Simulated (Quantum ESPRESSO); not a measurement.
**A short convergence ladder for BAs (R3m, 2 atoms in the cell)**

```
BAs
1.0
    0.00000     2.38283     2.38283
    2.38283     0.00000     2.38283
    2.38283     2.38283     0.00000
B As
1 1
Direct
  0.00606   0.00606   0.00606
  0.25000   0.25000   0.25000
```

Base method: PBE, SSSP 1.1.2 efficiency (PBE) pseudopotentials (plane waves; Quantum ESPRESSO).

Base settings: ecutwfc = 40 Ry; ecutrho = 320 Ry; occupations = smearing; smearing = fermi-dirac; degauss = 0.00147 Ry; potentials = {B: b_pbe_v1.4.uspp.F.UPF, As: As.pbe-n-rrkjus_psl.0.2.UPF}; K_POINTS = automatic 9 9 9 0 0 0; conv_thr = 1e-10 Ry; mixing_beta = 0.4.

**The width of Fermi-Dirac smearing**

The mesh stays at the base's, so the ladder's end is converged at best in this setting alone.

Only quantities that move along the ladder and can be compared are tabulated.

| degauss | free energy less the last step's (meV/atom) | pressure (GPa) | largest difference of a force vector from the last step's (eV/Å) |
|---|---|---|---|
| 0.073499 Ry | -210.24 | 7.91 | 0.219 |
| 0.036749 Ry | -18.02 | 4.86 | 0.070 |
| 0.0147 Ry | -0.40 | 4.71 | 0.008 |
| 0.0073499 Ry | 0.00 | 4.71 | 0.000 |

Widest degauss that holds the pressure within 0.5 GPa of the last step, with all finer ones: 0.036749 Ry; the step before is off by 3.2 GPa.

Widest degauss that holds the forces within 0.02 eV/Å of the last step, with all finer ones: 0.0147 Ry; the step before is off by 0.070 eV/Å.

Widest degauss that holds the free energy within 2 meV/atom of the last step, with all finer ones: 0.0147 Ry; the step before is off by 18 meV/atom.

On the base run: the starting cell has typed, rounded lattice constants, without a prior relaxation at this level. Its lattice was rescaled by up to half a per cent. One atom was moved a little off its site on purpose. In the base run, with a pressure of about 5 GPa the cell is away from its equilibrium volume at this level.
